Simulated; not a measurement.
The reference is KZnF3 in the cubic perovskite structure (space group Pm-3m, No. 221).

```
KZnF3
1.0
    4.12746     0.00000     0.00000
    0.00000     4.12746     0.00000
    0.00000     0.00000     4.12746
K Zn F
1 1 3
Direct
  0.00000   0.00000   0.00000
  0.50000   0.50000   0.50000
  0.50000   0.00000   0.50000
  0.00000   0.50000   0.50000
  0.50000   0.50000   0.00000
```

Cartesian axes are those of the cell as printed.

Calculations: unnamed code, PBE, PAW, cutoff 420 eV, without spin-orbit coupling.

Base values:

The volume per atom is 14.06 Å³ and the band gap comes out as 3.71 eV.

One thing is altered: compressive biaxial strain of 1.50 % in the plane normal to [111], as in epitaxy on a mismatched substrate; the out-of-plane cell vector and the atoms relax.

Question: How does this affect the volume per atom?

Answer: The volume per atom decreases by 0.236 Å³, from 14.06 Å³ to 13.83 Å³.

Question: How does this affect the band gap?

Answer: The band gap grows by 0.04 eV (3.71 eV → 3.75 eV).

Question: How does this affect the in-plane stress?

Answer: The mean in-plane stress (compression positive) amounts to +1.9 GPa.

Gaps are read on the SCF mesh and a high-symmetry path. Whether these cells are dynamically stable was not tested. Many cubic perovskites are stable only at high temperature; tilts and polar distortions were not tested.
